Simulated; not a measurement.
**TiN: response to strain**

Consider TiN in the rock salt structure (space group Fm-3m, No. 225; relaxed with 0.1 eV smearing).

```yaml
crystal:
  lattice:
    - [0.00000, 2.11655, 2.11655]
    - [2.11655, 0.00000, 2.11655]
    - [2.11655, 2.11655, 0.00000]
  atoms:
    - { symbol: N, position: [0.00000, 0.00000, 0.00000] }
    - { symbol: Ti, position: [0.50000, 0.50000, 0.50000] }
```

Cartesian axes are those of the cell as printed.

Strains are applied to the cell and any free atomic positions relax; under biaxial strain the out-of-plane vector relaxes too.

All numbers come from plane-wave PAW DFT at the r2SCAN level (unnamed code 500 eV), no spin-orbit coupling.

Notes on the quantities. energy relative to the base: free energy F; pressure: mean of the normal stresses, compression positive.

| case | energy relative to the base | shortest interatomic distance | space group | pressure |
|---|---|---|---|---|
| base | 0 meV/atom | 2.117 Å | Fm-3m (No. 225) | 0.0 GPa |
| biaxial strain −4.72 %, plane normal [001], relaxed out of plane | +110 meV/atom | 2.017 Å | I4/mmm (No. 139) | 29.6 GPa |
| biaxial strain −4.61 %, plane normal [001], relaxed out of plane | +105 meV/atom | 2.019 Å | I4/mmm (No. 139) | 28.7 GPa |
| biaxial strain +1.20 %, plane normal [001], relaxed out of plane | +5.6 meV/atom | 2.106 Å | I4/mmm (No. 139) | -5.1 GPa |
| isotropic strain −5.73 % | +0.311 eV/atom | 1.995 Å | Fm-3m (No. 225) | [?] |
| isotropic strain −3.83 % | +131 meV/atom | 2.035 Å | Fm-3m (No. 225) | 44.2 GPa |
| uniaxial strain ε_xx = +2.88 % | +13 meV/atom | 2.117 Å | I4/mmm (No. 139) | -7.4 GPa |
| uniaxial strain ε_zz = +2.01 % | +6.8 meV/atom | 2.117 Å | I4/mmm (No. 139) | [?] |
| tensor shear ε_xz = +1.63 % | +5.7 meV/atom | 2.117 Å | Immm (No. 71) | 0.1 GPa |
| tensor shear ε_xz = +0.22 % | +0.1 meV/atom | 2.117 Å | Immm (No. 71) | 0.0 GPa |

Problem. Some entries are withheld; estimate them.

Solution. 
- isotropic strain −5.73 %, pressure: 75.6 GPa
- uniaxial strain ε_zz = +2.01 %, pressure: -5.4 GPa

Whether these cells are dynamically stable was not tested. The final runs are not spin-polarised. An odd electron count without spin: TiN.
